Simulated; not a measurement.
Start of a relaxation of InTe on InTe (facing atoms over hollows or bridges; InTe a predicted or substrate-bound sheet, here free):

```
CELL_PARAMETERS angstrom
      4.31236     0.00000     0.00000
     -2.15618     3.73461     0.00000
      0.00000     0.00000    32.26000
ATOMIC_POSITIONS crystal
  Te 0.66667 0.33333 0.27898
  In 0.33333 0.66667 0.32176
  In 0.33333 0.66667 0.40918
  Te 0.66667 0.33333 0.45195
  Te 0.00000 0.00000 0.54805
  In 0.33333 0.66667 0.59082
  In 0.33333 0.66667 0.67824
  Te 0.00000 0.00000 0.72102
```

All values below come from PBE (plane waves to 420 eV, PAW). Scalar-relativistic, without spin–orbit coupling. Its k-point mesh 9×9×1, Fermi–Dirac width 0.01 eV. A dipole correction is on.

Without a dispersion term the force test is met over a range of spacings. Held fixed: the whole cell; free forces relaxed under 0.012 eV/Å.

Problem. What does it relax into, and how much energy is released?

Solution. The energy falls by 0.069 eV, and the end has space group P-3m1, which the start had and the run cannot lower; the largest move of an atom within the cell is 0.596 Å (Te8).

```
CELL_PARAMETERS angstrom
      4.31236     0.00000     0.00000
     -2.15618     3.73461     0.00000
      0.00000     0.00000    32.26000
ATOMIC_POSITIONS crystal
  Te 0.66667 0.33333 0.26050
  In 0.33333 0.66667 0.30455
  In 0.33333 0.66667 0.39190
  Te 0.66667 0.33333 0.43596
  Te 0.00000 0.00000 0.56404
  In 0.33333 0.66667 0.60810
  In 0.33333 0.66667 0.69545
  Te 0.00000 0.00000 0.73950
```
